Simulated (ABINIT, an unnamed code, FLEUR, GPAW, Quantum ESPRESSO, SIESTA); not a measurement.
# BaF2 (P1, 3 atoms in the cell) computed with different codes at matched settings

Self-consistent single point, at a second geometry (atoms moved at random). First geometry:

```yaml
crystal:
  lattice:
    - [0.00000, 3.10000, 3.10000]
    - [3.10000, 0.00000, 3.10000]
    - [3.10000, 3.10000, 0.00000]
  atoms:
    - { symbol: Ba, position: [0.00000, 0.00000, 0.00000] }
    - { symbol: F, position: [0.25000, 0.25000, 0.25000] }
    - { symbol: F, position: [0.75000, 0.75000, 0.75000] }
```

Second geometry:
```
BaF2
1.0
    0.00000     3.10000     3.10000
    3.10000     0.00000     3.10000
    3.10000     3.10000     0.00000
Ba F
1 2
Cartesian
  0.02759   0.02628  -0.01814
  1.56754   1.51949   1.54399
  4.60487   4.65423   4.67416
```

Shared settings, as the unnamed code writes them: kpoints.mp_grid.grid = 6 6 6; scf.occupations.method = fermi_dirac; scf.occupations.width = 0.01 eV. Potentials and cutoffs stand in the table.

```json
[
 {"code": "FLEUR", "model": "PBE, all-electron FLAPW (FLEUR), scalar-relativistic valence", "ΔF from the first geometry (meV/atom)": "4.5", "pressure (GPa)": "–", "largest force (eV/Å)": "0.243", "gap on the mesh (eV)": "6.997", "cutoff": "Kmax 3.8 1/bohr"},
 {"code": "unnamed code", "model": "PBE, default PAW files", "ΔF from the first geometry (meV/atom)": "4.4", "pressure (GPa)": "1.02", "largest force (eV/Å)": "0.232", "gap on the mesh (eV)": "6.837", "cutoff": "default"},
 {"code": "GPAW", "model": "PBE, GPAW PAW datasets PBE (gpaw-data 1.0.1)", "ΔF from the first geometry (meV/atom)": "4.8", "pressure (GPa)": "–", "largest force (eV/Å)": "0.255", "gap on the mesh (eV)": "6.789", "cutoff": "950 eV"},
 {"code": "ABINIT", "model": "PBE, PAW (JTH v2.0 PBE PAW)", "ΔF from the first geometry (meV/atom)": "5.1", "pressure (GPa)": "2.12", "largest force (eV/Å)": "0.262", "gap on the mesh (eV)": "6.774", "cutoff": "48 Ry"},
 {"code": "SIESTA", "model": "GGA PBE, numerical atomic orbitals TZP, PseudoDojo PBE standard norm-conserving potentials (rewritten from UPF to PSML)", "ΔF from the first geometry (meV/atom)": "6.0", "pressure (GPa)": "1.56", "largest force (eV/Å)": "0.354", "gap on the mesh (eV)": "6.229", "cutoff": "grid 300 Ry"},
 {"code": "Quantum ESPRESSO", "model": "PBE, SSSP 1.1.2 efficiency (PBE) pseudopotentials", "ΔF from the first geometry (meV/atom)": "4.6", "pressure (GPa)": "1.90", "largest force (eV/Å)": "0.246", "gap on the mesh (eV)": "6.794", "cutoff": "45 Ry"}
]
```

Size of the force on each atom (eV/Å): Sizes of forces hide their directions.

```json
[
 {"code": "FLEUR", "Ba1": "0.243", "F2": "0.151", "F3": "0.239"},
 {"code": "unnamed code", "Ba1": "0.229", "F2": "0.146", "F3": "0.232"},
 {"code": "GPAW", "Ba1": "0.255", "F2": "0.158", "F3": "0.253"},
 {"code": "ABINIT", "Ba1": "0.262", "F2": "0.164", "F3": "0.257"},
 {"code": "SIESTA", "Ba1": "0.354", "F2": "0.186", "F3": "0.310"},
 {"code": "Quantum ESPRESSO", "Ba1": "0.246", "F2": "0.155", "F3": "0.246"}
]
```

A dash marks a value that a program does not give, or that is left out as unsure.

Gaps are read on the mesh.

The spread over the programs that give each value: ΔF from the first geometry within 1.6 meV/atom; pressure within 1.10 GPa; largest force within 0.122 eV/Å; gap on the mesh within 0.768 eV.

SIESTA uses small atom-centred bases, whose incompleteness enters pressures, forces and empty levels differently from a plane-wave cutoff. FLEUR treats all electrons, but the usual bases taken here (sphere radii, linearisation, local orbitals, empty states) were not tested for convergence, so the values are no reference for the others. The unnamed code's pressure is given at a fixed set of plane waves, as the other plane-wave codes print theirs; with its correction for the finite basis it is 1.41 GPa (the shift of 0.39 GPa shows how far the cutoff is from converged). The pressure of GPAW is left out: its cutoff lies under the one at which its stress was checked. In the gap, FLEUR (by 0.206) and SIESTA (by 0.563) lie more than 0.12 eV from the median of the plane-wave programs. In the force vectors, SIESTA (by 0.104) lies more than 0.08 eV/Å from the median of the plane-wave programs.

The starting cell has typed, rounded lattice constants, without a prior relaxation at this level. For this run, on top of that: atoms moved at random.

Left out of this page: CP2K and Elk (unsound by tests on forces, stress, charge or solver warnings).

Keys are those of the unnamed code.
